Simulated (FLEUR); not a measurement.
Input and output of a self-consistent single point for Tc3Sn (Fm-3m, 4 atoms in the cell) (FLEUR).

Method: PBEsol, all-electron FLAPW (FLEUR), scalar-relativistic valence.

```yaml
crystal:
  lattice:
    - [0.00000, 3.20741, 3.20741]
    - [3.20741, 0.00000, 3.20741]
    - [3.20741, 3.20741, 0.00000]
  atoms:
    - { symbol: Tc, position: [0.25000, 0.25000, 0.25000] }
    - { symbol: Tc, position: [0.75000, 0.75000, 0.75000] }
    - { symbol: Tc, position: [0.50000, 0.50000, 0.50000] }
    - { symbol: Sn, position: [0.00000, 0.00000, 0.00000] }
```

Reference input (self-consistent single point, DFT, LDA (Perdew-Zunger), all-electron FLAPW (FLEUR), scalar-relativistic valence): Kmax = 4.1 1/bohr; GmaxXC = 12.3 1/bohr; xcFunctional = pz; jspins = 1; l_soc = F; mode = gauss; fermiSmearingEnergy = 0.00183747 Htr; mesh (inpgen div1-3) = 9 9 9; inpgen gamma flag = false; Gmax = 12.3 1/bohr; numbands = 0; maxIterBroyd = 25. This run's input differs from it in these lines:

```diff
@@ -16,3 +16,3 @@
 &comp jspins=1 /
-&exco xctyp='pz' /
+&exco xctyp='PBEs' /
 &kpt div1=9 div2=9 div3=9 /
@@ -29,3 +29,3 @@
       <coreElectrons ctail="T" frcor="F" kcrel="0" coretail_lmax="0"/>
-      <xcFunctional name="pz" relativisticCorrections="F"/>
+      <xcFunctional name="PBEs" relativisticCorrections="F"/>
       <magnetism jspins="1"/>
```

Output, abridged:

```
 Iteration:     1   Distance:      10.12501534 me/bohr^3
 Iteration:     2   Distance:       8.32417438 me/bohr^3
 Iteration:     3   Distance:       6.20637091 me/bohr^3
 Iteration:     4   Distance:       6.42668270 me/bohr^3
 Iteration:     5   Distance:       4.34925545 me/bohr^3
   [... 10 lines left out ...]
 Iteration:    16   Distance:       0.00085761 me/bohr^3
 Iteration:    17   Distance:       0.00003770 me/bohr^3
 Iteration:    18   Distance:       0.00002813 me/bohr^3
 Iteration:    19   Distance:       0.00000655 me/bohr^3
 Run finished successfully
 Stop message:
   Structural relaxation: Done

[file out, last iteration]
             iter=     20
[...]
          total density-effective poten   -3.1204116776E+04
          total charge density-energy d   -5.4233055883E+02
 Updated energy parameters for spin:           1
[...]
 fermi energy and band-weighting factors:

[...]
FERMIE:
          first approx. to ef    (T=0)  :   0.493801 htr   (energy of the highest occ. eigenvalue)
          number of occ. states  (T=0)  :       1022
          first approx. to seigv (T=0)  : -21.774295 htr
          sum of weights of occ. states :  29.514403
          sum of semicore charge        :   0.000000 e
          fermi energy=   0.49383 har   work function= -13.43784 ev
          number of valence electrons=  59.00000
     band-weighting factor for spin=    1
   [... lines left out ...]
          total moment                 =     0.00000
 Direct bandgap for spin            1 :    2.1878791084876115E-003  Htr
 ---->    free energy=                    -19029.7157139917 htr
   [... lines left out ...]
 TOTAL FORCE FOR ATOM TYPE=  1  X=  3.031   Y=  3.031   Z=  3.031
                       FX_TOT= 0.000000 FY_TOT= 0.000000 FZ_TOT= 0.000000
 TOTAL FORCE FOR ATOM TYPE=  2  X=  6.061   Y=  6.061   Z=  6.061
                       FX_TOT= 0.000000 FY_TOT= 0.000000 FZ_TOT= 0.000000
 TOTAL FORCE FOR ATOM TYPE=  3  X=  0.000   Y=  0.000   Z=  0.000
                       FX_TOT= 0.000000 FY_TOT= 0.000000 FZ_TOT= 0.000000
 Structural relaxation: Done
```

The run converged in 19 iterations. FLEUR gives forces in its relaxation mode, with a further iteration, so its stop message speaks of a relaxation. 

The starting cell comes from a database of computed structures (which also holds hypothetical and non-ambient phases and stackings), without a prior relaxation at this level. Its lattice was rescaled by a random factor within 2.5 % of one. Spin polarisation is off. Values depend on the basis (sphere radii, cutoffs, local orbitals), which need not be converged. The log's line on a gap gives a spacing of levels on this mesh, which the program prints for metals too. Its work function is only minus the Fermi energy, as a bulk cell has no vacuum level. With this smearing mode the program prints no entropy term, so the total labelled free energy is the internal energy.

Cost on one core of a shared machine: roughly 80 s.
